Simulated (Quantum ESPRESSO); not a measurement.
## Quantum ESPRESSO run on HfO2 (I4mm, 3 atoms in the cell): self-consistent single point

Method of the run: PBE, SSSP 1.1.2 efficiency (PBE) pseudopotentials (plane waves; Quantum ESPRESSO).

This input was run:

```fortran
&control
  calculation = 'scf',
  outdir = './out',
  pseudo_dir = './',
  tprnfor = .true.,
  tstress = .true.,
/
&system
  ibrav = 7,
  celldm(1) = 6.7677255696,
  celldm(3) = 1.414213562373,
  nat = 3,
  ntyp = 2,
  ecutwfc = 60,
  ecutrho = 480,
  occupations = 'smearing',
  smearing = 'fermi-dirac',
  degauss = 0.00147,
/
&electrons
  conv_thr = 1.0d-10,
  mixing_beta = 0.4,
/
ATOMIC_SPECIES
Hf   178.4900  Hf-sp.oncvpsp.upf
O     15.9990  O.pbe-n-kjpaw_psl.0.1.UPF
ATOMIC_POSITIONS crystal
Hf    0.0197440000   -0.0098720000   -0.0098720000
O     0.5000000000   -0.2500000000    0.2500000000
O     1.5000000000   -0.7500000000    0.7500000000
K_POINTS automatic
4 4 4  0 0 0
```

Output (repeated stretches shortened):

```
     file O.pbe-n-kjpaw_psl.0.1.UPF: wavefunction(s)  2P renormalized
     G-vector sticks info
     --------------------
     sticks:   dense  smooth     PW     G-vecs:    dense   smooth      PW
     Sum        1519     757    253                38949    13803    2685

     bravais-lattice index     =            7
     lattice parameter (alat)  =       6.7677  a.u.
     unit-cell volume          =     219.1862 (a.u.)^3
     number of atoms/cell      =            3
     number of atomic types    =            2
     number of electrons       =        24.00
     number of Kohn-Sham states=           16
     kinetic-energy cutoff     =      60.0000  Ry
     charge density cutoff     =     480.0000  Ry
     scf convergence threshold =      1.0E-10
     mixing beta               =       0.4000
     number of iterations used =            8  plain     mixing
     Exchange-correlation= SLA  PW   PBX  PBC
                           (   1   4   3   4   0   0   0)

     crystal axes: (cart. coord. in units of alat)
               a(1) = (   0.500000  -0.500000   0.707107 )
               a(2) = (   0.500000   0.500000   0.707107 )
               a(3) = (  -0.500000  -0.500000   0.707107 )

     reciprocal axes: (cart. coord. in units 2 pi/alat)
               b(1) = (  1.000000 -1.000000  0.000000 )
               b(2) = (  0.000000  1.000000  0.707107 )
               b(3) = ( -1.000000  0.000000  0.707107 )

     ./Hf-sp.oncvpsp.upf
     Pseudo is Norm-conserving + core correction, Zval = 12.0
     Using radial grid of 1656 points,  8 beta functions with:

     ./O.pbe-n-kjpaw_psl.0.1.UPF
     Pseudo is Projector augmented-wave + core cor, Zval =  6.0
     Shape of augmentation charge: BESSEL
     Using radial grid of 1095 points,  4 beta functions with:
     Q(r) pseudized with 0 coefficients

     atomic species   valence    mass     pseudopotential
     Hf               12.00   178.49000     Hf( 1.00)
     O                 6.00    15.99900     O ( 1.00)

      4 Sym. Ops. (no inversion) found

   Cartesian axes

     site n.     atom                  positions (alat units)
         1        Hf     tau(   1) = (   0.0098720  -0.0098720   0.0000000  )
         2        O      tau(   2) = (   0.0000000  -0.5000000   0.3535534  )
         3        O      tau(   3) = (   0.0000000  -1.5000000   1.0606602  )

     number of k points=    18  Fermi-Dirac smearing, width (Ry)=  0.0015
                       cart. coord. in units 2pi/alat
        k(    1) = (   0.0000000   0.0000000   0.0000000), wk =   0.0312500
        k(    2) = (  -0.2500000   0.0000000   0.1767767), wk =   0.2500000
        k(    3) = (   0.5000000   0.0000000  -0.3535534), wk =   0.1250000
   [... 15 lines left out ...]

     Dense  grid:    38949 G-vectors     FFT dimensions: (  48,  48,  48)

     Smooth grid:    13803 G-vectors     FFT dimensions: (  36,  36,  36)

     Initial potential from superposition of free atoms

     starting charge      23.9981, renormalised to      24.0000

     Self-consistent Calculation

     iteration #  1     ecut=    60.00 Ry     beta= 0.40
     Davidson diagonalization with overlap
     ethr =  1.00E-02,  avg # of iterations =  2.2

     total energy              =    -196.33176582 Ry
     estimated scf accuracy    <       1.06612112 Ry

     iteration #  2     ecut=    60.00 Ry     beta= 0.40
     Davidson diagonalization with overlap
     ethr =  4.44E-03,  avg # of iterations =  3.1

     total energy              =    -196.61615372 Ry
     estimated scf accuracy    <       0.05903716 Ry

     iteration #  3     ecut=    60.00 Ry     beta= 0.40
     Davidson diagonalization with overlap
     ethr =  2.46E-04,  avg # of iterations =  3.1

     total energy              =    -196.62256065 Ry
     estimated scf accuracy    <       0.01319959 Ry

   [... 7 blocks of this kind left out ...]

     iteration # 11     ecut=    60.00 Ry     beta= 0.40
     Davidson diagonalization with overlap
     ethr =  3.31E-12,  avg # of iterations =  4.1

     total energy              =    -196.62545451 Ry
     estimated scf accuracy    <          4.8E-10 Ry

     iteration # 12     ecut=    60.00 Ry     beta= 0.40
     Davidson diagonalization with overlap
     ethr =  2.01E-12,  avg # of iterations =  2.0

     End of self-consistent calculation

          k = 0.0000 0.0000 0.0000 (  1759 PWs)   bands (ev):

   -48.6681 -17.1530 -17.1514 -17.1514  -6.3049  -3.2441   7.0764   7.0764
     7.0809  11.8017  11.8339  11.8339  16.3714  16.4284  18.2934  22.9039

          k =-0.2500 0.0000 0.1768 (  1733 PWs)   bands (ev):

   -48.6610 -17.3823 -17.1782 -17.1770  -5.6010  -3.7693   7.5867   7.6013
     8.4897  10.4578  11.0247  11.0259  17.1001  17.1199  19.5208  21.6898

   [... 16 blocks of this kind left out ...]

     the Fermi energy is    14.1074 ev

!    total energy              =    -196.62545451 Ry
     estimated scf accuracy    <          3.3E-11 Ry
     smearing contrib. (-TS)   =       0.00000000 Ry
     internal energy E=F+TS    =    -196.62545451 Ry

     The total energy is F=E-TS. E is the sum of the following terms:
     one-electron contribution =     -25.96897999 Ry
     hartree contribution      =      27.78379877 Ry
     xc contribution           =     -43.64506369 Ry
     ewald contribution        =    -135.77603268 Ry
     one-center paw contrib.   =     -19.01917691 Ry

     convergence has been achieved in  12 iterations

     Forces acting on atoms (cartesian axes, Ry/au):

     atom    1 type  1   force =    -0.00728371    0.00728371    0.00000000
     atom    2 type  2   force =     0.00364185   -0.00364185    0.00000000
     atom    3 type  2   force =     0.00364185   -0.00364185    0.00000000

     Total force =     0.012616     Total SCF correction =     0.000000

          total   stress  (Ry/bohr**3)                   (kbar)     P=       31.06
   0.00021118  -0.00000001   0.00000000           31.07       -0.00        0.00
  -0.00000001   0.00021118   0.00000000           -0.00       31.07        0.00
   0.00000000   0.00000000   0.00021117            0.00        0.00       31.06

   JOB DONE.
```

The run converged in 12 iterations.

The starting cell has typed, rounded lattice constants, without a prior relaxation at this level. Its lattice was rescaled by up to half a per cent. The structure is cubic fluorite HfO2, a high-temperature phase and not the monoclinic ground state. The Hf atom was moved a little off its site on purpose, which lowers the symmetry to I4mm. With a pressure of about 3 GPa the cell is away from its equilibrium volume at this level.
